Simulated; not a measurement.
**SiH4 on monolayer 1H MoS2, one in a 3x3 cell, started at the site 'bridge S-S (span 3.2 Å)'**

Host crystal: monolayer 1H MoS2, with a band gap (PBE, scalar-relativistic without spin-orbit coupling).

Method: PBE with D3(BJ) dispersion (plane waves to 420 eV, PAW).

Slab: 32 atoms; k 2x2x1, smearing 0.01 eV, dipole-corrected; 1 atoms held, the rest relaxed; no symmetry held; no spin, no spin-orbit, no U. At the end no host atom lies within bonding distance. In D3-corrected PBE it is, or lies within 0.03 eV of, the lowest of the starts that converged.

```
Item                                                                                                                                              Value
--------------------------------------------------------------------------------------  ---------------------------------------------------------------
adsorption energy against SiH4(g)                                                                                                              -0.25 eV
change of the step from the bottom to the top vacuum level, against the clean slab                                                             0.002 eV
energy released by relaxation                                                                                                                   0.23 eV
height of the binding atom over the mean of the host atoms within 0.3 Å of the top one                                                         333.8 pm
nearest host atoms of the binding atom                                                                            S at 3.45 Å, S at 4.08 Å, S at 4.39 Å
largest move of a host atom                                                                                                                      0.01 Å
note                                                                                    in the relaxation the adsorbate left its starting site by 0.7 Å
cost                                                                                                                     around 13 core-minutes (rough)
```

A negative adsorption energy means that the adsorbate is more stable on the surface than in its reference.
